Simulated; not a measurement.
H on the 1x1 (100) surface of LaB6 (cut with top plane La), one in a 1x1 cell, energies for each (17.3 Å²). Energies are against ½ H2(g), without zero-point or thermal terms; each row is named by its start.

The numbers are results of PBE (plane waves to 420 eV, PAW), not measurements.

Model: 15-atom slab (La3B12) plus one H, 7.7 Å thick at the start under the adsorbate (thin: gaps and levels are the slab's own), 8x8x1 mesh, Fermi-Dirac 0.1 eV, dipole correction, 7 atoms held, the rest relaxed; each run with such symmetry as its start has; no spin, no spin-orbit, no U, no dispersion correction.

A negative adsorption energy means that the adsorbate is more stable on the surface than in its reference. Heights count from the host atoms within 0.3 Å of the top one.

| starting site | E_ads (eV) | height (Å) | nearest host atom (Å) | bonded to | Δ work function (eV) | lateral drift (Å) |
|---|---|---|---|---|---|---|
| top La | 0.82 | 2.08 | La 2.08 | La | 4.64 | 0.0 |
| top B | -0.38 | 0.78 | B 1.24 | B | 0.44 | 0.0 |
| hollow B-B-La-La | 0.19 | 1.10 | La 2.35 | La | 1.56 | 0.0 |
| bridge B-La (span 2.9 Å) | 0.78 | 1.79 | La 2.12 | La | 3.88 | 0.2 |
